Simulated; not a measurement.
Step 1 of the relaxation of H interstitial started on As in zinc-blende BAs, charge 0: positions (Å) and forces (eV/Å). Level of theory: PBE, PAW (plane waves to 420 eV). 2×2×2 shifted k-points, spin-polarised from a moment of 1 μB. The relaxation began from the geometry relaxed at the charge before, with small random moves. Other starts of this defect can end lower.

```
65
Lattice="9.6190 0.0000 0.0000 0.0000 0.0000 -9.6190 0.0000 9.6190 0.0000" Properties=species:S:1:pos:R:3:forces:R:3 pbc="T T T"
B      0.0245    -0.0101    -0.0126   -0.4044    0.3149    0.3810
B     -0.0456     2.4380    -2.4493   -0.4031   -0.1554    0.1033
B      2.5571     2.2443     0.1891    0.5326   -0.7136    0.6571
B      2.4212     0.0035    -2.3894   -0.4801    0.2017    0.0934
As     0.9967     3.8172    -1.4168   -0.7935    1.7404   -0.9210
As     1.1841     1.2326    -3.5762    0.2369   -0.4424   -0.3540
As     3.6240     1.1817    -1.1737    0.3198   -0.2118    0.0006
As     3.5930     3.5980    -3.6032    0.2078    0.0958   -0.0913
B     -0.0539     4.8345     0.0331    0.3092    0.6877   -0.6325
B     -0.0165     7.2386    -2.4050   -0.1250   -0.1677    0.0900
B      2.3948     7.2160     0.0042   -0.0347    0.1880   -0.0464
B      2.4160     4.8584    -2.4714   -0.2886    0.0449    0.4319
As     1.1906     8.4206    -1.2010    0.3073   -0.0452   -0.1812
As     1.1689     6.0407    -3.6339    0.1638   -0.0793    0.1215
As     3.5954     6.0242    -1.1846   -0.0204   -0.2340   -0.2951
As     3.5907     8.4239    -3.5937    0.1258   -0.0861   -0.1916
B     -0.0137     0.0113    -4.8037    0.0933    0.0594    0.1288
B      0.0071     2.4406    -7.2124   -0.2299   -0.4715   -0.0025
B      2.3957     2.4046    -4.8052   -0.1364    0.0388    0.0851
B      2.4152    -0.0375    -7.1631   -0.3330    0.1769   -0.1958
As     1.1923     3.6135    -6.0058    0.0141    0.1442    0.0679
As     1.2027     1.1612    -8.3623    0.2663   -0.4202    0.4522
As     3.6001     1.2027    -5.9925    0.0370   -0.1384    0.0040
As     3.6205     3.6053    -8.3432    0.0248    0.0923   -0.6192
B     -0.0271     4.8219    -4.8241   -0.0851   -0.1580    0.1341
B     -0.0194     7.2168    -7.2127    0.0205    0.2167    0.1251
B      2.4024     7.2129    -4.8046   -0.2202    0.1821   -0.0766
B      2.3872     4.8115    -7.2098   -0.0856    0.1909    0.0936
As     1.1913     8.4058    -5.9889    0.0502    0.0619    0.0209
As     1.1987     6.0571    -8.4064   -0.1448   -0.8019   -0.0753
As     3.5886     6.0122    -6.0116    0.1031    0.0157    0.1047
As     3.6002     8.4053    -8.4061    0.0486    0.0911    0.0680
B      4.8191    -0.0258     0.0162   -0.0475    0.1810   -0.1301
B      4.8004     2.4038    -2.3918   -0.0578   -0.0087    0.0595
B      7.2118     2.4302     0.0298   -0.1062   -0.1408   -0.2034
B      7.2072     0.0061    -2.3912    0.0526    0.2024    0.1351
As     5.9961     3.6154    -1.1958    0.0104   -0.0345    0.0042
As     5.9994     1.1986    -3.6002   -0.0674    0.0031    0.0803
As     8.4207     1.2377    -1.1691   -0.0290   -0.3184   -0.3620
As     8.3545     3.6023    -3.6267    0.2254    0.3188   -0.1900
B      4.7928     4.8080     0.0040   -0.0484   -0.0387    0.1880
B      4.7915     7.2193    -2.4037    0.0683    0.0667    0.1836
B      7.1904     7.2267     0.0196   -0.1386    0.0977   -0.1096
B      7.1795     4.8230    -2.4143    0.1099   -0.0096    0.2558
As     6.0050     8.4159    -1.1924    0.0163   -0.0246   -0.0233
As     5.9884     6.0230    -3.6054   -0.0705   -0.0807   -0.0917
As     8.3669     6.0481    -1.1820    0.2836   -0.2289   -0.2737
As     8.3953     8.4351    -3.6065    0.1122   -0.0588    0.0697
B      4.7990    -0.0035    -4.8006    0.0110    0.0340    0.0787
B      4.8143     2.3985    -7.1881    0.0100   -0.0508    0.0134
B      7.1802     2.3979    -4.8160   -0.0649    0.0432   -0.0729
B      7.2097     0.0001    -7.2078   -0.0048    0.0494    0.0032
As     5.9984     3.6081    -6.0129    0.0791   -0.0278    0.1552
As     6.0089     1.1953    -8.4078   -0.0082    0.1451    0.0547
As     8.3993     1.2056    -6.0048    0.2084    0.2017   -0.1781
As     8.4209     3.6320    -8.4222   -0.1916   -0.3611    0.4703
B      4.7891     4.8128    -4.8087    0.0711   -0.0516   -0.0124
B      4.7991     7.2122    -7.2043    0.0343   -0.0879   -0.0421
B      7.2010     7.2151    -4.8037   -0.0697    0.1350   -0.0188
B      7.2067     4.8045    -7.2134   -0.0487    0.1501   -0.0055
As     6.0018     8.4215    -6.0092   -0.0402   -0.0687    0.0535
As     6.0027     6.0125    -8.4111   -0.1233   -0.0386    0.0558
As     8.3924     6.0252    -6.0176    0.0754   -0.1653    0.0159
As     8.3991     8.4203    -8.4142    0.2390    0.1266   -0.0553
H      1.6357     2.7055    -0.4610    0.4335   -0.3773    0.4113
```

The cell's energy here lies 0.41 eV above the relaxed end, reached after 6 steps.
